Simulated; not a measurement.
Starting structure for N on the 1x1 (111) surface of fcc Al, one in a 1x1 cell, started at the site 'bridge Al-Al (span 2.9 Å)'.

```
CELL_PARAMETERS angstrom
      2.85810     0.00000     0.00000
     -1.42905     2.47518     0.00000
      0.00000     0.00000    26.50000
ATOMIC_POSITIONS crystal
  Al 0.33333 0.66667 0.36842
  Al 0.66667 0.33333 0.45674
  Al 0.00000 0.00000 0.54326
  Al 0.33333 0.66667 0.63158
  N  0.33333 0.16667 0.68290
```

Level of theory: PBE (plane waves to 420 eV, PAW).

Model: 5-atom slab, 7.0 Å thick at the start under the adsorbate (thin: gaps and levels are the slab's own), 12x12x1 mesh, Fermi-Dirac 0.1 eV, dipole correction, 2 atoms held, the rest relaxed; symmetry of the start imposed; spin-polarised, no spin-orbit, no U, no dispersion correction. Held atoms (counted from 1): 1, 2.

Which atoms move most when this structure relaxes, how far, and what energy is gained?

the energy falls by 2.77 eV; the whole top Al layer slides to the other hollow of the layer below and rises a little, while N sinks almost into its plane. At the end N is bonded to 3 Al. In PBE this state lies 0.03 eV over the lowest of the starts that converged ('hollow Al-Al-Al over Al at depth 2.3 Å'). Moves over a fifth of the largest (Å, atoms counted from 1):

```csv
atom,Δx,Δy,Δz
Al4,-1.43,-0.83,0.39
N5,-0.72,-0.41,-0.66
```

Path of the relaxation:

```tsv
step	E − E_final (eV)	largest force component (eV/Å)
1	2.771	3.037
3	1.998	0.803
7	0.197	1.004
9	0.071	0.095
11	0.060	0.032
13	0.036	0.086
16	0.005	0.057
18	0.000	0.006
```
